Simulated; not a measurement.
YN under load (space group I4/mmm), r2SCAN, rigid bands. Condition of this run: uniaxial stress along [001] of -9 GPa (compression positive) (the target of the relaxation). Band gap 0.49 eV, N_c = 8.93e18 cm⁻³ and N_v = 2.53e19 cm⁻³ at 300 K, conductivity masses along x (a = (0.00, 2.41, 2.51) Å; b = (2.41, 0.00, 2.51) Å; c = (2.41, 2.41, 0.00) Å) of 0.278 mₑ (electrons) and 0.357 mₑ (holes). Take k_BT = 0.02585 eV.

Q: What thermal injection velocity √(2k_BT/πm) limits a ballistic channel along the direction named?

A: 1.02e7 cm/s for electrons and 9.00e6 cm/s for holes, a ratio of √(m_h/m_e) = 1.13, for dilute carriers.

Q: A film of it is 8 nm thick, with its normal along the direction named. Estimate the confinement energies in an infinite well.

A: ħ²π²/(2m t²) = 0.376 eV·nm²/(m/mₑ × t²) gives 21.1 meV for electrons and 16.5 meV for holes, so the gap would widen to about 0.53 eV. Finite barriers and nonparabolic bands lower this, and with several valleys or bands the heaviest mass along the normal sets the lowest level, not this average.

Q: Find the intrinsic carrier density and the intrinsic Fermi level.

A: n_i = √(N_c N_v) exp(−E_g/2k_BT) = 1.50e19 × exp(−9.48) = 1.2e15 cm⁻³. The level lies (k_BT/2) ln(N_v/N_c) = 13 meV from mid-gap (positive towards the conduction band). Each 0.1 eV added to the gap lowers n_i by a factor of 6.9.

Rigid bands with the computed gap; masses take one relaxation time for all states. Spin-orbit coupling is left out; where it splits the top of the valence band, N_v and the p-type Seebeck coefficient come out somewhat high without it. Geometry: cell and atoms relaxed with PBEsol.
